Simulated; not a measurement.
rock salt NaCl, (001) cell, strained to LiBr (held in plane at the lattice of LiBr): strain -3.29 and -3.29 % in plane, +1.74 % along the normal after relaxing.

```yaml
crystal:
  lattice:
    - [3.89616, 0.00000, 0.00000]
    - [0.00000, 3.89616, 0.00000]
    - [0.00000, 0.00000, 5.79623]
  atoms:
    - { symbol: Na, position: [0.00000, 0.00000, 0.00000] }
    - { symbol: Cl, position: [0.50000, 0.50000, 0.00000] }
    - { symbol: Na, position: [0.50000, 0.50000, 0.50000] }
    - { symbol: Cl, position: [0.00000, 0.00000, 0.50000] }
```

Levels used, each named beside its values: PBE (plane waves to 420 eV, PAW); r2SCAN (plane waves to 500 eV, PAW); PBE with spin-orbit coupling (plane waves to 420 eV, PAW); HSE06 (plane waves to 420 eV, PAW); HSE06 with spin-orbit coupling (plane waves to 420 eV, PAW). Geometries and values that name no level are of the first. Values not marked SOC have no spin–orbit coupling; PBE gaps are too small against experiment. Its k-point mesh 8×8×5, Fermi–Dirac width 0.01 eV. HSE06 ran on meshes of its own (5×5×4, 4×4×3); its edges and gaps are taken over the mesh and over extra points off it, mostly where PBE has its edges.

All levels ran on one geometry.

```csv
level,mesh,gap (eV),valence edge over the mean potential (eV),conduction edge (eV)
PBE,8×8×5,5.17,-0.86,4.31
r2SCAN,8×8×5,5.96,-1.29,4.67
HSE06,5×5×4,[?],[?],[?]
PBE+SOC,8×8×5,5.13,-0.82,4.31
HSE06+SOC,4×4×3,[?],[?],[?]
```

Problem. What belongs in the gaps?

Solution. 
- HSE06, gap (eV): 6.54
- HSE06, valence edge over the mean potential (eV): -1.85
- HSE06, conduction edge (eV): 4.69
- HSE06+SOC, gap (eV): 6.51
- HSE06+SOC, valence edge over the mean potential (eV): -1.82
- HSE06+SOC, conduction edge (eV): 4.69
